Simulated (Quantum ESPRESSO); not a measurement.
A self-consistent single point of HfO2 (P4_2/nmc, 6 atoms in the cell) with Quantum ESPRESSO

Computed with PBE, GBRV 1.5 ultrasoft (PBE) pseudopotentials (plane waves; Quantum ESPRESSO).

This input was run:

```fortran
&control
    calculation = 'scf'
    prefix = 'HfO2'
    outdir = './work'
    pseudo_dir = './'
    tprnfor = .true.
    tstress = .true.
/
&system
    ibrav = 6
    A = 3.488639000
    C = 5.071009000
    nat = 6
    ntyp = 2
    ecutwfc = 40
    ecutrho = 320
    occupations = 'smearing'
    smearing = 'gaussian'
    degauss = 0.000734986
/
&electrons
    conv_thr = 1.0d-10
/
ATOMIC_SPECIES
Hf   178.4900  hf_pbe_v1.uspp.F.UPF
O     15.9990  o_pbe_v1.2.uspp.F.UPF
ATOMIC_POSITIONS alat
Hf    0.500000000    0.500000000    0.726789014
Hf    0.000000000    0.000000000    0.000000000
O     0.000000000    0.500000000    1.013449137
O     0.000000000    0.500000000    0.286660123
O     0.500000000    0.000000000    1.166917906
O     0.500000000    0.000000000    0.440128891
K_POINTS automatic
7 7 5  0 0 0
```

The program printed (abridged):

```
     G-vector sticks info
     --------------------
     sticks:   dense  smooth     PW     G-vecs:    dense   smooth      PW
     Sum        1101     553    177                40187    14231    2389

     bravais-lattice index     =            6
     lattice parameter (alat)  =       6.5926  a.u.
     unit-cell volume          =     416.4885 (a.u.)^3
     number of atoms/cell      =            6
     number of atomic types    =            2
     number of electrons       =        48.00
     number of Kohn-Sham states=           29
     kinetic-energy cutoff     =      40.0000  Ry
     charge density cutoff     =     320.0000  Ry
     scf convergence threshold =      1.0E-10
     mixing beta               =       0.7000
     number of iterations used =            8  plain     mixing
     Exchange-correlation= SLA  PW   PBE  PBE
                           (   1   4   3   4   0   0   0)

     crystal axes: (cart. coord. in units of alat)
               a(1) = (   1.000000   0.000000   0.000000 )
               a(2) = (   0.000000   1.000000   0.000000 )
               a(3) = (   0.000000   0.000000   1.453578 )

     reciprocal axes: (cart. coord. in units 2 pi/alat)
               b(1) = (  1.000000  0.000000  0.000000 )
               b(2) = (  0.000000  1.000000  0.000000 )
               b(3) = (  0.000000  0.000000  0.687958 )

     ./hf_pbe_v1.uspp.F.UPF
     Pseudo is Ultrasoft + core correction, Zval = 12.0
     Using radial grid of  921 points,  8 beta functions with:
     Q(r) pseudized with  6 coefficients,  rinner =    1.200   1.200   1.200
                                                       1.200   1.200   1.200
                                                       1.200

     ./o_pbe_v1.2.uspp.F.UPF
     Pseudo is Ultrasoft + core correction, Zval =  6.0
     Using radial grid of  737 points,  5 beta functions with:
     Q(r) pseudized with  8 coefficients,  rinner =    0.900   0.900   0.900
                                                       0.900   0.900

     atomic species   valence    mass     pseudopotential
     Hf               12.00   178.49000     Hf( 1.00)
     O                 6.00    15.99900     O ( 1.00)

     16 Sym. Ops., with inversion, found ( 8 have fractional translation)

   Cartesian axes

     site n.     atom                  positions (alat units)
         1        Hf     tau(   1) = (   0.5000000   0.5000000   0.7267890  )
         2        Hf     tau(   2) = (   0.0000000   0.0000000   0.0000000  )
         3        O      tau(   3) = (   0.0000000   0.5000000   1.0134491  )
         4        O      tau(   4) = (   0.0000000   0.5000000   0.2866601  )
         5        O      tau(   5) = (   0.5000000   0.0000000   1.1669179  )
         6        O      tau(   6) = (   0.5000000   0.0000000   0.4401289  )

     number of k points=    30  Gaussian smearing, width (Ry)=  0.0007
                       cart. coord. in units 2pi/alat
        k(    1) = (   0.0000000   0.0000000   0.0000000), wk =   0.0081633
        k(    2) = (   0.0000000   0.0000000   0.1375915), wk =   0.0163265
        k(    3) = (   0.0000000   0.0000000   0.2751830), wk =   0.0163265
   [... 27 lines left out ...]

     Dense  grid:    40187 G-vectors     FFT dimensions: (  40,  40,  60)

     Smooth grid:    14231 G-vectors     FFT dimensions: (  30,  30,  40)

     Initial potential from superposition of free atoms

     starting charge      44.0000, renormalised to      48.0000

     negative rho (up, down):  2.408E-01 0.000E+00

     Self-consistent Calculation

     iteration #  1     ecut=    40.00 Ry     beta= 0.70
     Davidson diagonalization with overlap
     ethr =  1.00E-02,  avg # of iterations =  2.1

     negative rho (up, down):  2.258E-01 0.000E+00

     total energy              =    -447.39546600 Ry
     estimated scf accuracy    <       2.04061165 Ry

     iteration #  2     ecut=    40.00 Ry     beta= 0.70
     Davidson diagonalization with overlap
     ethr =  4.25E-03,  avg # of iterations =  3.0

     negative rho (up, down):  2.297E-01 0.000E+00

     total energy              =    -447.75490441 Ry
     estimated scf accuracy    <       1.10851708 Ry

     iteration #  3     ecut=    40.00 Ry     beta= 0.70
     Davidson diagonalization with overlap
     ethr =  2.31E-03,  avg # of iterations =  2.0

     negative rho (up, down):  2.330E-01 0.000E+00

     total energy              =    -448.03584530 Ry
     estimated scf accuracy    <       0.02787200 Ry

   [... 7 blocks of this kind left out ...]

     iteration # 11     ecut=    40.00 Ry     beta= 0.70
     Davidson diagonalization with overlap
     ethr =  9.68E-13,  avg # of iterations =  4.0

     negative rho (up, down):  2.351E-01 0.000E+00

     total energy              =    -448.04022914 Ry
     estimated scf accuracy    <          2.7E-10 Ry

     iteration # 12     ecut=    40.00 Ry     beta= 0.70
     Davidson diagonalization with overlap
     ethr =  5.68E-13,  avg # of iterations =  2.0

     negative rho (up, down):  2.351E-01 0.000E+00

     End of self-consistent calculation

          k = 0.0000 0.0000 0.0000 (  1803 PWs)   bands (ev):

   -47.2101 -47.1858 -16.4463 -15.9727 -15.9727 -15.8640 -15.8248 -15.8248
    -5.7259  -3.9824  -3.4021  -2.8637   6.9697   7.5283   7.7505   7.7505
     9.9079   9.9079  11.3066  11.3066  11.8727  12.5074  12.5132  12.5132
    17.6270  17.6430  19.0172  19.2425  19.6894

          k = 0.0000 0.0000 0.1376 (  1775 PWs)   bands (ev):

   -47.2077 -47.1881 -16.3955 -15.9588 -15.9588 -15.9255 -15.8388 -15.8388
    -5.5307  -3.8860  -3.6749  -2.9718   7.3477   7.8715   7.8715   7.9397
     9.4925   9.4925  11.2201  11.6392  11.6392  11.8838  12.5432  12.5432
    17.7542  17.8800  19.0224  19.0520  20.1936

   [... 28 blocks of this kind left out ...]

     the Fermi energy is    12.7374 ev

!    total energy              =    -448.04022914 Ry
     estimated scf accuracy    <          2.5E-11 Ry
     smearing contrib. (-TS)   =      -0.00000000 Ry
     internal energy E=F+TS    =    -448.04022914 Ry

     The total energy is F=E-TS. E is the sum of the following terms:
     one-electron contribution =     -45.79171896 Ry
     hartree contribution      =      54.46722502 Ry
     xc contribution           =    -181.56406264 Ry
     ewald contribution        =    -275.15167257 Ry

     convergence has been achieved in  12 iterations

     negative rho (up, down):  2.351E-01 0.000E+00

     Forces acting on atoms (cartesian axes, Ry/au):

     atom    1 type  1   force =     0.00000000    0.00000000    0.00000000
     atom    2 type  1   force =     0.00000000    0.00000000   -0.00000000
     atom    3 type  2   force =     0.00000000    0.00000000    0.02008886
     atom    4 type  2   force =     0.00000000    0.00000000    0.02008886
     atom    5 type  2   force =     0.00000000    0.00000000   -0.02008886
     atom    6 type  2   force =     0.00000000    0.00000000   -0.02008886

     Total force =     0.040178     Total SCF correction =     0.000000

     negative rho (up, down):  2.351E-01 0.000E+00
          total   stress  (Ry/bohr**3)                   (kbar)     P=      263.00
   0.00186472   0.00000000   0.00000000          274.31        0.00        0.00
   0.00000000   0.00186472   0.00000000            0.00      274.31        0.00
   0.00000000   0.00000000   0.00163404            0.00        0.00      240.38

   JOB DONE.
```

The run converged in 12 iterations.

The starting cell comes from a database of computed structures (which also holds hypothetical and non-ambient phases and stackings), without a prior relaxation at this level. Its lattice was rescaled by a random factor within 2.5 % of one. With a pressure of about 26 GPa the cell is away from its equilibrium volume at this level.

Cost on one core of a shared machine: roughly 50 s.
